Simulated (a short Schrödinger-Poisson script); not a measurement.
Symmetric double-gate stack, ZrO2 on p-type Si(111)

Stack: symmetric double-gate stack, ZrO2 on p-type Si(111), at 300 K.

```csv
layer,material,thickness (nm),Na (cm⁻³)
1,ZrO2,9.1,-
2,Si,2,2e18
3,ZrO2,9.1,-
```

Constants are typed, rounded textbook-type inputs, not results; the design itself was drawn at random and stands for no fabricated device. ZrO2: permittivity 25, conduction-band edge (eV) 1.45, gap (eV) 5.7, electron mass (mₑ) 0.3. Si: permittivity 11.7, conduction-band edge (eV) 0, gap (eV) 1.124, Nv at 300 K (cm⁻³) 3.1e19.

Channel valleys (confinement mass, in-plane density-of-states mass, number): Δ6 0.258, 0.358, 6. At the gates, both at one voltage, the conduction-band edge of layer 1 lies 1.61 eV − eVg above the Fermi level of the channel. Gaps are held at their typed values at every temperature. Mesh 0.03 nm at interfaces.

Solved with a short Schrödinger-Poisson script written for these runs: 1D Poisson equation in equilibrium, electrons quantum, Hartree (BenDaniel-Duke, 12 states a valley, the channel's in-plane mass for all, wave functions ending at the dielectric), parabolic valleys, classical holes, full ionisation, no traps, pinning or gate leakage.

```
Vg (V)  electrons (cm⁻²)  C (μF/cm²)  Δ6 E0 (meV)  Δ6 E1 (meV)
------  ----------------  ----------  -----------  -----------
0.15              6.81e6     < 0.003        388.8            -
0.25              3.26e8     < 0.003        288.8            -
0.35             1.53e10      0.0942        189.4            -
0.45             4.09e11        1.59        104.2            -
0.55             1.97e12        3.14         62.6            -
0.65             4.10e12        3.61         42.5            -
0.75             6.42e12        3.81         29.5            -
0.85             8.84e12        3.91         19.9            -
```

Gate voltages with under 1e6 electrons/cm² are left out.

Subbands count from the Fermi level; a dash marks a level above the dielectric's band edge. The capacitance is that of both gates.
